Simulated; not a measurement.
On Si (001, Si face) the hole barrier is 0.13 eV under Cu (001) and 0.31 eV under Rh (001).

Plane-wave PAW runs of the program at PBE, 420 eV, without spin–orbit coupling and spin-polarised for magnetic metals alone: periodic stacks cut from bulk faces, the metal strained to the host, one local minimum each, barriers from the potential line-up.

By thermionic emission alone, how do the saturation currents of the two p-type contacts compare at 300 K (kT = 25.85 meV)?

J0 = A* T² exp(−φ/kT) with one A* for the host, so the ratio is exp[(0.31 − 0.13) / 0.02585] = exp(7.0), about 10^3.0 in favour of Cu. An error of 0.1 eV in either barrier moves this by a factor of about 50, and tunnelling and image lowering are left out.
